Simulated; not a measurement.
Rh, response to strain

The parent structure is Rh in the fcc (Cu type) structure (space group Fm-3m, No. 225; a = 3.782 Å; relaxed with 0.1 eV smearing). Axes: x, y, z lie along the cube axes.

Strains are applied to the cell and any free atomic positions relax; under biaxial strain the out-of-plane vector relaxes too.

The values are results of an electronic-structure code, PBEsol, PAW, cutoff 420 eV, spin-orbit coupling left out, not measurements.

Candidates:
(a) biaxial strain +2.08 %, plane normal [111], relaxed out of plane
(b) biaxial strain −0.42 %, plane normal [111], relaxed out of plane
(c) biaxial strain −2.50 %, plane normal [111], relaxed out of plane
(d) biaxial strain +0.83 %, plane normal [111], relaxed out of plane

Notes on the quantities. in-plane stress: mean in-plane stress (compression positive).

### Question
Order them by in-plane stress, lowest first.

### Answer
(a) biaxial strain +2.08 %, plane normal [111], relaxed out of plane (-11.7 GPa), (d) biaxial strain +0.83 %, plane normal [111], relaxed out of plane (-5.1 GPa), (b) biaxial strain −0.42 %, plane normal [111], relaxed out of plane (+2.8 GPa), (c) biaxial strain −2.50 %, plane normal [111], relaxed out of plane (+18.8 GPa)

Stability against distortions was not tested. The final runs are not spin-polarised. Rh lies near a magnetic instability that expansion can trigger; it was not tested.
